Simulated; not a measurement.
KI in the rock salt structure: three-phonon plus isotope scattering at 300 K, which omits the four-phonon, boundary and defect scattering of a real crystal, from the program (plane waves, PAW) with several functionals, beside measured values. Phonon and k meshes: PBEsol 3×3×3 / 6×6×6; PBE 3×3×3 / 6×6×6. Spin-orbit coupling is not included. Unless called populations, κ holds the coherence term between modes besides the Boltzmann populations. Scattering mesh 13×13×13. Misses against the measured value stand in brackets.

```csv
quantity,PBEsol,PBE,measured
lattice thermal conductivity (W/(m K)),2.23 (-14 %),1.41 (-46 %),2.60
```

Static volumes: PBEsol 43.01, PBE 46.31 Å³/atom. The lattice thermal conductivity falls with the volume in this order; PBEsol lies closest to the measured value, and PBE is low by 46 %.

These misses hold whatever the vibrational approximation and the meshes add; that part was not separated from the functional's.

Measured values: Cormac Toher, Corey Oses, Jose J. Plata et al., Physical Review Materials (2017), arXiv:1611.05714.

The PAW data sets were generated under PBE and serve the other functionals too.

The program is a quantum-chemistry and plane-wave code.
